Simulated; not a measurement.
Checking a run of the unnamed code on a sheet of TiSe₂ (3 atoms in the cell). The aim is a self-consistent single point with DFT, PBEsol, plane waves, default PAW files made with PBE.

Cell that was meant: a = 3.6388 Å, b = 3.6388 Å, c = 16.9400 Å, α = 90.00°, β = 90.00°, γ = 120.00°.

Part of the input:

Unnamed-code input:
```yaml
  pseudopotentials: { kind: paw }
scf:
  occupations: { method: gaussian, width: 0.05 eV }
  max_iter: 40
  convergence: { dr2_threshold: 1.0e-22 eV }
output:
  forces: true
  eigenvalues: true
```

Output, abridged:

```
   [... lines left out ...]
PAW frozen core: Se, regenerated for the run's functional, and the local potential with it
Initial density: superposition of atomic densities (neutral atoms: chi_scale 0, normalization atom), corrected by the library's trained network
Initial wavefunctions: pseudopotential atomic-orbital guess
Eigensolver: davidson
Functional: x = pbesol(κ = 0.804, μ = 0.12345679012345678), c = pbesol(β = 0.046)
SCF iter   1: F=—  HF=-13325.542011 eV  |F-HF|=—  |Δ(HF+E_count)|=         —  Δρ=2.92e-3  dr2=1.80e-2  ethr=1.77e-3  ⟨swp⟩=8.1  Hψ=1746  notcnv=0
all-band conjugate gradients solve this SCF's bands
preconditioner: auto → LDOS
SCF iter   2: F=—  HF=-13325.540588 eV  |F-HF|=—  |Δ(HF+E_count)|=   1.42e-3  Δρ=2.23e-3  dr2=1.03e-2  ethr=4.09e-5  ⟨swp⟩=2.4  Hψ=866  notcnv=0  defer=10
   [... lines left out ...]
SCF iter  16: F=—  HF=-13325.538722 eV  |F-HF|=—  |Δ(HF+E_count)|=  7.28e-12  Δρ=7.94e-13  dr2=1.00e-21  ethr=9.19e-19 (applied; sched 1.00e-12)  ⟨swp⟩=1.0  Hψ=368  notcnv=0  defer=10
SCF iter  17: F=—  HF=-13325.538722 eV  |F-HF|=—  |Δ(HF+E_count)|=  7.28e-12  Δρ=3.82e-13  dr2=4.51e-22  ethr=9.19e-19 (applied; sched 1.00e-12)  ⟨swp⟩=1.0  Hψ=368  notcnv=0  defer=10
SCF iter  18: F=-13325.538722 eV  HF=-13325.538722 eV  |F-HF|=1.46e-11  |Δ(HF+E_count)|=  3.64e-12  Δρ=9.23e-14  dr2=2.78e-23  ethr=1.00e-12  ⟨swp⟩=4.6  Hψ=972  notcnv=0
SCF 1 converged in 18 iterations: F = -13325.538722 eV  dr2 = 2.78e-23
Free energy (F): -13325.538722 eV
Internal energy: -13325.537130 eV  (E = F + TS)
E sigma→0 (E₀):  -13325.537926 eV
Entropy (-TS):   -0.001592 eV (-0.531 meV/atom)
Fermi energy:    -0.386024 eV
--- Forces (eV/Å), atoms counted from 1 ---
  atom   1  Ti     0.00000000     0.00000000     0.00000000
  atom   2  Se     0.00000000    -0.00000000     0.06200537
  atom   3  Se     0.00000000     0.00000000    -0.06200537
--- Stress (GPa, compression-positive) ---
       -1.902756      -0.000000      -0.000000
        0.000000      -1.902756      -0.000000
        0.000000      -0.000000       0.150401
  P = ⅓ Tr σ = -1.2184 GPa (-12.184 kbar)
  The stress holds the Pulay correction. Without it, at fixed plane waves, as pw.x and ABINIT print it: P = -1.2234 GPa
```

Task: Is anything amiss in this input, and did it matter?

Result: The results can be used. The input holds a threshold far tighter than needed, beside a limit on iterations, which can do harm: each further decade of the residual costs iterations, and near the noise of double precision and of the grids the loop may never get there. Here it did none. The run converged in 18 iterations, and against the sound input the free energy hardly moves (within 1 meV/atom) and the largest force stays at 0.062 eV/Å. It cost iterations: the sound input took 7.

An input that runs soundly differs in these lines (not the only fix; some lines may just follow from the change or write a value another way):
```diff
-  max_iter: 40
-  convergence: { dr2_threshold: 1.0e-22 eV }
```

With that input, the run converged in 7 iterations: free energy E − TS (on the zero of these files) -13325.5387 eV; Fermi level (on the code's own zero) -0.39 eV; pressure averaged over the cell with its vacuum -1.22 GPa; largest force (vector length) 0.062 eV/Å (DFT, PBEsol, plane waves, default PAW files made with PBE).

On the sound input: the starting cell was generated: these elements placed on a structure prototype, without a prior relaxation; it need not be a known phase or ordering of this composition. Its lattice was rescaled in the plane by a random factor within 2.5 % of one. Spin polarisation is off, so a magnetic state, if there is one, cannot be reached.
